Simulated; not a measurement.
The reference is ZnTe in the zinc blende structure (space group F-43m, No. 216).

```xyz
2
Lattice="0.0000 3.0329 3.0329 3.0329 0.0000 3.0329 3.0329 3.0329 0.0000" Properties=species:S:1:pos:R:3 pbc="T T T"
Te     4.5494     4.5494     4.5494
Zn     0.0000     0.0000     0.0000
```

Method: DFT with PBEsol, PAW potentials and a 420 eV plane-wave cutoff, no spin-orbit coupling, earlier PAW set.

Before the change:

* **Valley order**: Γ 1.23 eV; L along ⟨111⟩ 1.73 eV; a point along ⟨100⟩, about 0.9 Å⁻¹ from Γ 2.12 eV
* **Electron mass**: 0.083 mₑ (at Γ)

One thing is altered: the cell is scaled by 0.9738 in all directions; the atoms relax in the strained cell.

Problem. How does this affect the valley order, energy relative to the base and electron mass?

Solution. The valley order (the lowest conduction-band minima on the path, energy above the VBM, named in the base's zone) goes from Γ 1.23 eV; L along ⟨111⟩ 1.73 eV; a point along ⟨100⟩, about 0.9 Å⁻¹ from Γ 2.12 eV to Γ 1.62 eV; L along ⟨111⟩ 1.83 eV; a point along ⟨100⟩, about 0.9 Å⁻¹ from Γ 1.95 eV; the energy increases by 30 meV/atom; the electron mass (principal values) goes from 0.083 mₑ (at Γ) to 0.099 mₑ (at Γ).

Spin-orbit coupling, missing from the scalar runs, can matter with Te. The levels and masses belong to the bands next to the band gap. Masses are band curvatures over ±0.01 Å⁻¹ around the edge. One number stands for values within 4 % of each other. Stability against distortions was not tested.
